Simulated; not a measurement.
The reference is BN in the zinc blende structure (space group F-43m, No. 216).

```xyz
2
Lattice="0.0000 1.8123 1.8123 1.8123 0.0000 1.8123 1.8123 1.8123 0.0000" Properties=species:S:1:pos:R:3 pbc="T T T"
B      0.0000     0.0000     0.0000
N      0.9062     0.9062     0.9062
```

Cartesian axes are those of the cell as printed.

Method: plane-wave PAW DFT at the PBE level (unnamed code 420 eV), without spin-orbit coupling.

The change: biaxial strain +2.50 %, plane normal [111], relaxed out of plane (Cartesian); in-plane vectors clamped, the third vector and the atoms free.

Task: Predict the new out-of-plane strain and hole mass.

Result: The out-of-plane strain comes out as -0.39 %; the hole mass comes out as 0.27 mₑ out of plane, 1.3 mₑ in plane (at Γ).

The levels and masses belong to the bands next to the band gap. Effective masses come from finite differences of ±0.01 Å⁻¹. No phonon test of stability was made.
